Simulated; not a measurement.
Amorphous alumina (Al32O48), 80 atoms at 3.16 g/cm³, one PBE-relaxed geometry, zone centre. Methods: PBE, scalar-relativistic without spin-orbit coupling; r2SCAN, scalar-relativistic without spin-orbit coupling; HSE06, scalar-relativistic without spin-orbit coupling. Plane waves to 420 eV (r2SCAN 500 eV); exact exchange is cut at the cell's faces. At PBE the levels at the filled edge of the gap are localised (band-tail or defect states), and the nearest spread-out levels lie 3.9 eV apart at the zone centre. All rungs ran without spin polarisation.

The cell was made by melting and quenching with the CHGNet potential and then relaxed with DFT. O atoms were pushed apart under 1.9 Å during the dynamics, to hinder bonds among them. The hot cell started wider than the set density and was brought back towards it in steps. It is the lowest in DFT energy of 8 quenches. It is a model cell: composition and starting density were chosen by hand, and all elements were melted together. No dispersion term was used. A short ab initio anneal came between quench and relaxation. Its density started from a set value of 3.16 and ended at 3.16 g/cm³. The quench (nominally 280 K/ps over its main leg) was far faster than any real one, so the model tends to hold more defects than a real film. Values belong to this one cell and scatter from quench to quench. The volume was held where the preparation left it and the shape relaxed, at a PBE pressure of 1.9 GPa. Stress components on the final sampling reach 2.0 GPa.

The relaxation ran on the zone centre alone. At PBE the level gap is 3.56 eV on a 2×2×2 Γ-centred mesh, and the spacing at the zone centre alone 3.56 eV.

Problem. What zone-centre spacing does r2SCAN give, roughly?

Solution. 4.21 eV (+0.64 eV against PBE).

Problem. What zone-centre spacing does HSE06 give, roughly?

Solution. 5.28 eV (+1.71 eV against PBE).

The highest filled and the lowest empty state spread over these numbers of atoms (participation numbers): PBE: 6.9 and 63.1; r2SCAN: 6.7 and 60.5; HSE06: 6.8 and 61.3.
